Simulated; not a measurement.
Consider ScAl3 in the Cu3Au type structure (space group Pm-3m, No. 221; a = 4.072 Å).

Modification: Mg replaces 16.7 % of the Al, ordered in a cell of 8 atoms (starting symmetry Pmmm) and fully relaxed.

The other end (x = 1) is Mg$_{3}$Sc in the Cu3Au type structure (space group Pm-3m, No. 221; a model cell, its experimental status unchecked): 22.47 Å³/atom, gap zero; this end may not be an ambient phase.

Levels (PAW): PBEsol (420 eV, no spin-orbit coupling); r2SCAN (500 eV, no spin-orbit coupling).

The geometry is relaxed with PBEsol.

| Quantity | Result |
|---|---|
| PBEsol pressure | 0.0 GPa |

How does going to r2SCAN change the pressure?

The pressure goes from zero to 1.0 GPa.

Single points use the geometry relaxed with PBEsol. Their cutoffs differ, which shifts pressures a little. These are small ordered cells, not random alloys; other orderings at the same x differ. Whether these cells are dynamically stable was not tested. All final runs are without spin polarisation. MgSc2Al5 and Mg3Sc have a high density of states at the Fermi level and may be magnetic at this level.
